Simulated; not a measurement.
Diamond (C) under load (strained to space group R-3m), r2SCAN, rigid bands. Condition of this run: biaxial stress in (111) of 33 GPa (compression positive) (the target of the relaxation). Band gap 4.39 eV, N_c = 5.70e19 cm⁻³ and N_v = 2.17e19 cm⁻³ at 300 K, conductivity masses of 0.391 mₑ (electrons) and 0.417 mₑ (holes), from the conductivity averaged over directions. The load makes both anisotropic, the holes strongly: they are lighter in the (111) plane than along its normal. Take k_BT = 0.02585 eV.

Q: What thermal injection velocity √(2k_BT/πm) do these averaged masses give for a ballistic channel?

A: 8.60e6 cm/s for electrons and 8.33e6 cm/s for holes, a ratio of √(m_h/m_e) = 1.03, for dilute carriers. In a real channel the mass along its direction counts, which can reverse this order.

Q: A film of it is 8 nm thick. Estimate the confinement energies in an infinite well.

A: ħ²π²/(2m t²) = 0.376 eV·nm²/(m/mₑ × t²) gives 15.0 meV for electrons and 14.1 meV for holes, so the gap would widen to about 4.42 eV. Finite barriers and nonparabolic bands lower this, and with several valleys or bands the heaviest mass along the normal sets the lowest level, not this average.

Q: Find the intrinsic carrier density and the intrinsic Fermi level.

A: n_i = √(N_c N_v) exp(−E_g/2k_BT) = 3.52e19 × exp(−84.91) = 4.7e-18 cm⁻³. The level lies (k_BT/2) ln(N_v/N_c) = -12 meV from mid-gap (positive towards the conduction band). Each 0.1 eV added to the gap lowers n_i by a factor of 6.9.

Rigid bands with the computed gap; masses take one relaxation time for all states. Spin-orbit coupling is left out. Geometry: cell and atoms relaxed with PBEsol.
